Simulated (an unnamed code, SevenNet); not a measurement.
For CdAs₂ (I4₁22, No. 98, 6 atoms in the cell; start mp-471), the machine-learned potential SevenNet-0 (trained on PBE and PBE+U data) gives:

- equilibrium lattice constant a = 7.990 Å
- c axis length = 4.915 Å

**Question.** What does PBEsol (PAW; the unnamed code) give for the same quantities?

**Answer.** 
- lattice constant a: 7.951 Å (shrinks by 0.5 %)
- lattice parameter c: 4.665 Å (drops by 5.1 %)

Changes are worked out from the printed values.

Unless a cell is named, each level is at its own relaxed cell (SevenNet-0 26.15, PBEsol 24.58 Å³/atom).

Caveats: the relaxation could not lower the start's symmetry, so the cell can be a saddle point above a distorted one (SevenNet-0, PBEsol). The unnamed code's density-functional and Hartree–Fock values are scalar-relativistic unless marked +SOC, with PAW data made under PBE.

A start named mp-… is a Materials Project structure, which need not be a measured phase.
